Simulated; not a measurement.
Start of a relaxation of (GaSb)10/(HgSe)4 zinc blende (110) superlattice on GaSb (the substrate's cell is 0.3 % off cubic on its mesh, so the two in-plane strains differ):

```yaml
crystal:
  lattice:
    - [4.39963, 0.00000, 0.00000]
    - [0.00000, 6.20110, 0.00000]
    - [0.00000, 0.00000, 30.94171]
  atoms:
    - { symbol: Ga, position: [0.00000, 0.00000, 0.00000] }
    - { symbol: Sb, position: [0.50000, 0.25000, 0.00000] }
    - { symbol: Ga, position: [0.50000, 0.50000, 0.07110] }
    - { symbol: Sb, position: [0.00000, 0.75000, 0.07110] }
    - { symbol: Ga, position: [0.00000, 0.00000, 0.14219] }
    - { symbol: Sb, position: [0.50000, 0.25000, 0.14219] }
    - { symbol: Ga, position: [0.50000, 0.50000, 0.21329] }
    - { symbol: Sb, position: [0.00000, 0.75000, 0.21329] }
    - { symbol: Ga, position: [0.00000, 0.00000, 0.28438] }
    - { symbol: Sb, position: [0.50000, 0.25000, 0.28438] }
    - { symbol: Ga, position: [0.50000, 0.50000, 0.35548] }
    - { symbol: Sb, position: [0.00000, 0.75000, 0.35548] }
    - { symbol: Ga, position: [0.00000, 0.00000, 0.42657] }
    - { symbol: Sb, position: [0.50000, 0.25000, 0.42657] }
    - { symbol: Ga, position: [0.50000, 0.50000, 0.49767] }
    - { symbol: Sb, position: [0.00000, 0.75000, 0.49767] }
    - { symbol: Ga, position: [0.00000, 0.00000, 0.56876] }
    - { symbol: Sb, position: [0.50000, 0.25000, 0.56876] }
    - { symbol: Ga, position: [0.50000, 0.50000, 0.63986] }
    - { symbol: Sb, position: [0.00000, 0.75000, 0.63986] }
    - { symbol: Hg, position: [0.00000, 0.00000, 0.71154] }
    - { symbol: Se, position: [0.50000, 0.25000, 0.71154] }
    - { symbol: Hg, position: [0.50000, 0.50000, 0.78380] }
    - { symbol: Se, position: [0.00000, 0.75000, 0.78380] }
    - { symbol: Hg, position: [0.00000, 0.00000, 0.85606] }
    - { symbol: Se, position: [0.50000, 0.25000, 0.85606] }
    - { symbol: Hg, position: [0.50000, 0.50000, 0.92832] }
    - { symbol: Se, position: [0.00000, 0.75000, 0.92832] }
```

The numbers are results of PBE (plane waves to 420 eV, PAW), not measurements. No spin–orbit coupling. Its k-point mesh 7×5×1, Fermi–Dirac width 0.01 eV.

Held fixed: cell quantities a, b, angles; free forces relaxed under 0.02 eV/Å.

Task: What does it relax into, and how much energy is released?

Result: The energy falls by 0.374 eV, and the end has space group Pmn2_1, which the start had and the run cannot lower.

```yaml
crystal:
  lattice:
    - [4.39963, 0.00000, 0.00000]
    - [0.00000, 6.20110, 0.00000]
    - [0.00000, 0.00000, 30.88386]
  atoms:
    - { symbol: Ga, position: [0.00000, 0.98805, 0.99815] }
    - { symbol: Sb, position: [0.50000, 0.23329, 0.00122] }
    - { symbol: Ga, position: [0.50000, 0.48189, 0.07183] }
    - { symbol: Sb, position: [0.00000, 0.73160, 0.06928] }
    - { symbol: Ga, position: [0.00000, 0.98198, 0.14070] }
    - { symbol: Sb, position: [0.50000, 0.23259, 0.14273] }
    - { symbol: Ga, position: [0.50000, 0.48246, 0.21377] }
    - { symbol: Sb, position: [0.00000, 0.73303, 0.21238] }
    - { symbol: Ga, position: [0.00000, 0.98215, 0.28373] }
    - { symbol: Sb, position: [0.50000, 0.23256, 0.28484] }
    - { symbol: Ga, position: [0.50000, 0.48215, 0.35613] }
    - { symbol: Sb, position: [0.00000, 0.73256, 0.35502] }
    - { symbol: Ga, position: [0.00000, 0.98246, 0.42608] }
    - { symbol: Sb, position: [0.50000, 0.23303, 0.42748] }
    - { symbol: Ga, position: [0.50000, 0.48198, 0.49916] }
    - { symbol: Sb, position: [0.00000, 0.73259, 0.49713] }
    - { symbol: Ga, position: [0.00000, 0.98189, 0.56803] }
    - { symbol: Sb, position: [0.50000, 0.23160, 0.57058] }
    - { symbol: Ga, position: [0.50000, 0.48805, 0.64171] }
    - { symbol: Sb, position: [0.00000, 0.73329, 0.63864] }
    - { symbol: Hg, position: [0.00000, 0.01774, 0.70713] }
    - { symbol: Se, position: [0.50000, 0.28981, 0.71130] }
    - { symbol: Hg, position: [0.50000, 0.55702, 0.78283] }
    - { symbol: Se, position: [0.00000, 0.80582, 0.78502] }
    - { symbol: Hg, position: [0.00000, 0.05702, 0.85703] }
    - { symbol: Se, position: [0.50000, 0.30582, 0.85483] }
    - { symbol: Hg, position: [0.50000, 0.51774, 0.93273] }
    - { symbol: Se, position: [0.00000, 0.78981, 0.92856] }
```
